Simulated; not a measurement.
Start from SiC in the zinc blende structure (space group F-43m, No. 216; a = 4.380 Å). Axes: x, y, z lie along the cube axes.

The change: tensor shear ε_yz = +3.56 % (engineering shear γ = 0.0712), atoms relaxed at fixed cell.

Method: PBE, PAW, 420 eV (scalar-relativistic without spin-orbit coupling), earlier PAW set.

**Question.** Give the band edges at the high-symmetry points of the new zone, measured from its valence-band maximum.

**Answer.** 
```
point  valence edge (eV)  conduction edge (eV)
-----  -----------------  --------------------
Γ                   0.00                  5.02
X                  -2.88                  0.78
F₂                 -3.35                  2.24
Σ₀                 -3.35                  2.24
Y₀                 -2.43                  3.04
U₀                 -2.43                  3.04
R                  -1.54                  4.40
W                  -4.99                  4.79
S                  -1.03                  5.34
T                  -3.51                  0.99
```

The gap is 0.78 eV, indirect, Γ → X.

The cells carry an imposed strain or load. Stability against distortions was not tested. Labels are those of the standard path for the cell's own space group.
